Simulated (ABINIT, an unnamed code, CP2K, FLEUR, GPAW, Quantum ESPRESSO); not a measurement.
## ZnGa2Se4 (I-4, 7 atoms in the cell) computed with different codes at matched settings

Self-consistent single point, at a second geometry (lattice scaled by 0.98). First geometry:

```xyz
7
Lattice="-2.7343 2.7343 5.3852 2.7343 -2.7343 5.3852 2.7343 2.7343 -5.3852" Properties=species:S:1:pos:R:3 pbc="T T T"
Zn     0.0000     0.0000     5.3852
Ga     2.7343     0.0000     2.6926
Ga     0.0000     0.0000     0.0000
Se    -1.3276     1.4454     3.9615
Se     1.4454     1.3276     6.8088
Se     4.0619     1.2889    -1.4236
Se     1.2889     1.4067     1.4236
```

Shared settings, as the unnamed code writes them: kpoints.mp_grid.grid = 3 3 3; scf.occupations.method = fermi_dirac; scf.occupations.width = 0.05 eV. Potentials and cutoffs stand in the table.

```csv
code,model,ΔF from the first geometry (meV/atom),pressure (GPa),largest force (eV/Å),gap on the mesh (eV),cutoff
unnamed code,"PBEsol, PAW files made with PBE",43.7,7.85,0.865,1.888,420 eV
FLEUR,"PBEsol, all-electron FLAPW (FLEUR), scalar-relativistic valence",48.2,–,–,1.895,Kmax 3.9 1/bohr
Quantum ESPRESSO,"PBEsol, GBRV 1.5 ultrasoft (PBESOL) pseudopotentials",44.6,7.85,0.882,1.880,50 Ry
CP2K,"PBEsol, GPW, DZVP-MOLOPT-SR-GTH basis, GTH-PBE potentials (GTH_POTENTIALS)",57.8,9.77,1.072,1.823,grid 600 Ry
GPAW,"PBEsol, GPAW PAW datasets PBEsol (made by gpaw-setup)",51.6,9.01,1.038,1.919,850 eV
ABINIT,"PBEsol, PAW (JTH v2.0 PBE PAW, files made for PBE)",44.6,8.01,0.891,1.892,60 Ry
```

A dash marks a value that a program does not give, or that is left out as unsure.

Gaps are read on the mesh.

The spread over the programs that give each value: ΔF from the first geometry within 14.1 meV/atom; pressure within 1.92 GPa; largest force within 0.207 eV/Å; gap on the mesh within 0.096 eV.

CP2K uses small atom-centred bases, whose incompleteness enters pressures, forces and empty levels differently from a plane-wave cutoff. FLEUR treats all electrons, but the usual bases taken here (sphere radii, linearisation, local orbitals, empty states) were not tested for convergence, so the values are no reference for the others. The unnamed code's pressure is given at a fixed set of plane waves, as the other plane-wave codes print theirs; with its correction for the finite basis it is 7.89 GPa. In the pressure, CP2K (by 1.84) and GPAW (by 1.08) lie more than 1 GPa from the median of the plane-wave programs. In the force vectors, CP2K (by 0.188) and GPAW (by 0.184) lie more than 0.08 eV/Å from the median of the plane-wave programs.

The starting cell comes from a database of computed structures (which also holds hypothetical and non-ambient phases and stackings), without a prior relaxation at this level. Its lattice was rescaled by a random factor within 2.5 % of one. For this run, on top of that: lattice scaled by 0.98.

Left out of this page: SIESTA (unsound by tests on forces, stress, charge or solver warnings).

Keys are those of the unnamed code.
